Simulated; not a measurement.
A computed series for ZrB2: point defects

The parent structure is a 12-atom supercell of ZrB2 (space group P6/mmm, No. 191) at its relaxed geometry.

```xyz
12
Lattice="6.3429 0.0000 0.0000 -3.1714 5.4931 0.0000 3.1714 5.4931 3.5413" Properties=species:S:1:pos:R:3 pbc="T T T"
Zr     0.0000     0.0000     0.0000
Zr    -1.5857     2.7465     0.0000
Zr     3.1714     0.0000     0.0000
Zr     1.5857     2.7465     0.0000
B      3.1714     7.3241     1.7707
B      4.7571     4.5776     1.7707
B      0.0000     7.3241     1.7707
B      1.5857     4.5776     1.7707
B      4.7571     6.4086     1.7707
B      6.3429     3.6621     1.7707
B      1.5857     6.4086     1.7707
B      3.1714     3.6621     1.7707
```

One neutral defect a cell, atoms relaxed at fixed cell.

Method: PBE, PAW, cutoff 420 eV, no spin-orbit coupling.

| case | pressure | largest displacement of a host atom from its site in the perfect cell |
|---|---|---|
| perfect supercell | 0.0 GPa | – |
| Al on a Zr site (arrangement A) | -8.3 GPa | 0.02 Å |
| Sr on a Zr site | 18.1 GPa | 0.07 Å |
| Hg on a B site (arrangement B) | 39.9 GPa | 0.22 Å |
| Al on a Zr site (arrangement B) | -8.3 GPa | 0.02 Å |
| Hg on a B site, symmetric start (arrangement A) | 39.9 GPa | 0.22 Å |

In so small a cell the defect repeats every few ångströms: this is an ordered compound, not a dilute defect. Defects with a symmetric start kept the site's symmetry and may sit on a saddle; the others started slightly shaken. All final runs are without spin polarisation.
